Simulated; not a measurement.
# Carrier doping in MoSe2

The reference is MoSe2 (space group P6_3/mmc, No. 194; a = 3.2770 Å, c = 12.7310 Å; layered, stacked along the Cartesian z axis).

Carriers are added at fixed cell with a uniform background; the Fermi–Dirac width is that of 300 K.

Levels (PAW, earlier PAW set): PBE-D3(BJ) (420 eV, no SOC); r2SCAN+rVV10 (500 eV, spin-orbit coupling left out).

The base cell above is that of PBE-D3(BJ); each level relaxes its own structures.

| case | gap between the host's bands, PBE-D3(BJ) | gap between the host's bands, r2SCAN+rVV10 |
|---|---|---|
| electrons 2.0×10^21 cm⁻³ | 0.72 eV | 0.97 eV |
| electrons 3.0×10^21 cm⁻³ | 0.72 eV | 0.96 eV |
| electrons 5.0×10^21 cm⁻³ | 0.70 eV | 0.95 eV |
| holes 2.0×10^21 cm⁻³ | 0.77 eV | 1.00 eV |
| holes 3.0×10^21 cm⁻³ | 0.77 eV | 1.01 eV |
| holes 5.0×10^21 cm⁻³ | 0.77 eV | 1.01 eV |

PBE-D3(BJ) lies below r2SCAN+rVV10 in every row, by 0.24 eV to 0.25 eV. Near ties aside, they put the cases in the same order.

Carriers are added with a uniform compensating background; total energy and stress of such cells depend on the potential's zero and are not compared; many-body gap narrowing is missing at this level. Stability against distortions was not tested.
